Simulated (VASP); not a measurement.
## ZrSe2: shear stress against shear

ZrSe2 (1T layered, P-3m1, 24.807 Å³/atom and stress up to 0.18 GPa in the relaxed cell, c along z) under an engineering shear γ in the xy plane. PBEsol in VASP (plane waves, PAW), 480 eV, 10×10×6 Γ-centred mesh, Gaussian smearing 0.05 eV; ions are relaxed, or left where forces stay under 0.02 eV/Å, within the symmetry of each cell. Stress is positive for a compressed cell.

Here s stands for strain and y for shear stress.

| strain (%) | shear stress (GPa) |
|---|---|
| 0.00 | 0.00 |
| 0.50 | -0.23 |
| 1.00 | -0.43 |
| 1.50 | -0.65 |
| 3.00 | ? |

Task: Fit y against s with a straight line, and predict the withheld value at s = 3.00.

Result: Means: s 0.75000, y -0.328. About the means, the sum of products is -0.53750 and the sum of squares of s is 1.2500; the slope is their ratio. Least squares gives y = -0.005 - 0.4300·s. Residuals (row less fit): 0.005, -0.010, 0.005, 0.000; standard error 0.009 (degrees of freedom: 2). The slope gives the elastic constant C66 = 43.0 ± 0.8 GPa (± standard error of the fit, which holds the terms cut off). At the withheld row, y = -0.005 - 0.4300 × 3.0 = -1.295 GPa. The calculation gives -1.28 GPa, 0.015 GPa above the prediction (1.2 % of the range of y in the table). The row lies outside the fitted rows, so this is an extrapolation. From the scatter of the fitted rows alone, a prediction at this place has a standard error of 0.020 GPa, so the miss is 0.8 times that.

This level leaves no gap over 0.05 eV at strain 3.00 %. For ZrSe2: without a dispersion term in the relaxation, distances and binding between the weakly bound layers, chains or molecules are unreliable, and so is what depends on them. Rows are the converged runs of the series near zero and its far end, less any whose ions stayed unrelaxed beside relaxed ones; series whose fitted rows scatter by over a few per cent of the range, as at a crossing or softening among them, aren't shown in this form. Most that stay on the fit to the last digits aren't either.
